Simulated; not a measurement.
```xyz
2
Lattice="-0.0083 1.7688 1.7790 1.7688 -0.0083 1.7790 1.7605 1.7605 0.0000" Properties=species:S:1:pos:R:3 pbc="T T T"
C      0.0000     0.0000    -0.0005
C      0.8803     0.8803     0.8900
```

Level of theory: r2SCAN, rigid bands (plane waves, PAW, scalar-relativistic). Condition of this run: uniaxial stress along [110] of 11 GPa (compression positive) (the target of the relaxation). Cell: cell and atoms relaxed with PBEsol, then loaded as said.

Q: What conductivity effective mass do dilute electrons have at 300 K?

A: 0.47 (x), 0.47 (y), 0.28 (z) mₑ.

Q: Predict the hole conductivity mass (n e² τ/σ) at 300 K, by direction if it differs.

A: 0.48 (x), 0.48 (y), 0.37 (z) mₑ, from the diagonal of σ along the cube axes. Under this stress σ also has a large xy term, so holes are lighter along [110] and heavier along [1-10] than the equal x and y values suggest.

Q: And the band gap?

A: 4.30 eV at this level; semilocal functionals usually fall short of the measured gap.

Rigid bands, one relaxation time for all states, no polarons. Spin-orbit coupling is left out. Geometry: cell and atoms relaxed with PBEsol.
